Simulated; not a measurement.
A 97-atom cell of Zn on the Al site + 1 H in wurtzite AlN, charge 0, off equilibrium (a step of a relaxation). Method: PBE, PAW (plane waves to 420 eV). 2×2×2 shifted k-points, no spin polarisation. The relaxation began from host sites, with small random moves. Other starts of this defect can end lower.

```
97
Lattice="9.391 0.000 0.000 0.000 10.844 0.000 0.000 0.000 10.036" Properties=species:S:1:pos:R:3 pbc="T T T"
Zn    -0.006     1.893     4.980
Al     0.002     3.620     2.486
Al     1.566     0.901     2.485
Al     1.569     4.529     4.995
N      0.000     1.811     1.890
N      0.005     3.732     4.369
N      1.660     0.845     4.371
N      1.573     4.520     1.891
Al     0.002     1.804    10.010
Al    -0.005     3.630     7.517
Al     1.583     0.903     7.540
Al     1.570     4.519    10.019
N     -0.006     1.789     7.067
N     -0.001     3.619     9.425
N      1.579     0.893     9.448
N      1.564     4.518     6.916
Al    -0.003     7.225     5.000
Al     0.002     9.033     2.492
Al     1.567     6.323     2.490
Al     1.587     9.911     4.994
N      0.000     7.228     1.900
N     -0.004     9.039     4.412
N      1.568     6.335     4.405
N      1.563     9.927     1.894
Al    -0.001     7.226    10.021
Al     0.003     9.030     7.512
Al     1.564     6.317     7.508
Al     1.568     9.932    10.026
N     -0.002     7.233     6.912
N      0.000     9.034     9.419
N      1.562     6.326     9.424
N      1.564     9.942     6.911
Al     3.138     1.808     5.011
Al     3.131     3.613     2.494
Al     4.698     0.903     2.502
Al     4.698     4.515     5.005
N      3.139     1.808     1.902
N      3.129     3.614     4.413
N      4.707     0.900     4.416
N      4.697     4.515     1.900
Al     3.137     1.807    10.031
Al     3.130     3.613     7.513
Al     4.696     0.903     7.520
Al     4.697     4.514    10.026
N      3.134     1.806     6.922
N      3.131     3.611     9.427
N      4.696     0.901     9.428
N      4.694     4.516     6.917
Al     3.136     7.221     5.005
Al     3.130     9.032     2.494
Al     4.691     6.321     2.491
Al     4.687     9.939     5.003
N      3.130     7.227     1.894
N      3.143     9.015     4.406
N      4.693     6.314     4.407
N      4.694     9.939     1.899
Al     3.129     7.226    10.017
Al     3.127     9.035     7.510
Al     4.693     6.323     7.511
Al     4.692     9.937    10.023
N      3.128     7.228     6.917
N      3.130     9.031     9.423
N      4.693     6.321     9.424
N      4.695     9.941     6.919
Al     6.252     1.812     5.025
Al     6.262     3.612     2.509
Al     7.827     0.895     2.464
Al     7.828     4.533     4.995
N      6.258     1.807     1.905
N      6.259     3.616     4.417
N      7.754     0.855     4.373
N      7.821     4.519     1.894
Al     6.255     1.810    10.033
Al     6.266     3.617     7.514
Al     7.804     0.888     7.554
Al     7.819     4.518    10.022
N      6.265     1.805     6.932
N      6.259     3.612     9.427
N      7.813     0.894     9.459
N      7.820     4.523     6.915
Al     6.249     7.217     5.002
Al     6.253     9.028     2.489
Al     7.823     6.324     2.490
Al     7.787     9.904     4.984
N      6.257     7.224     1.895
N      6.241     9.016     4.402
N      7.816     6.340     4.406
N      7.824     9.926     1.899
Al     6.256     7.223    10.018
Al     6.255     9.032     7.511
Al     7.823     6.327     7.508
Al     7.822     9.927    10.026
N      6.257     7.229     6.915
N      6.258     9.031     9.424
N      7.825     6.326     9.423
N      7.826     9.943     6.913
H     -0.117     0.524     5.603
```

Which atoms (counted from 1) feel the largest forces, and how much energy is released by the end of this relaxation?


```csv
atom,Fx,Fy,Fz,size (eV/Å)
Zn1,0.40,0.71,-0.39,0.90
N71,-0.33,-0.33,0.08,0.48
H97,-0.20,0.07,0.36,0.42
Al11,0.12,-0.23,0.04,0.26
```
Relaxation lowers the energy by 2.34 eV.
